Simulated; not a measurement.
B vacancy + N vacancy + Si interstitial in zinc-blende BN (start: a built cluster, 1.6 Å across; 216-site cell, 2×2×2 shifted sampling). Computed with PBE, PAW (plane waves to 420 eV). Total energies of the localised charge states, counted from that of charge +1, and their image corrections (point charge with alignment); the host's valence-band maximum lies at 11.049 eV on the cells' energy zero and its gap is 4.46 eV.

| charge | moment (μB) | E − E(first) (eV) | correction (eV) |
|---|---|---|---|
| +1 | 1.0 | 0.000 | 0.235 |
| 0 | 2.0 | 13.375 | 0.000 |
| −1 | 1.0 | 27.237 | 0.255 |

**Question.** Derive the transition levels above the valence-band maximum and say which of them are thermodynamic.

**Answer.** A level is the Fermi energy at which two charges have equal formation energy: ε(q/q′) = [E(q′) + corr(q′) − E(q) − corr(q)] / (q − q′) − E_VBM.
ε(+1/0) = [(13.375 + 0.000) − (0.000 + 0.235)] / 1 − 11.049 = 2.09 eV
ε(0/−1) = [(27.237 + 0.255) − (13.375 + 0.000)] / 1 − 11.049 = 3.07 eV
Thermodynamic levels at least 0.1 eV inside the gap: (+1/0) at 2.09 eV; (0/−1) at 3.07 eV. They hold to tenths of an eV in this cell. Charges with a result: +1, 0, −1. Others weren't obtained, and one of them could lie lower, also by skipping a charge. The geometries come from one start.
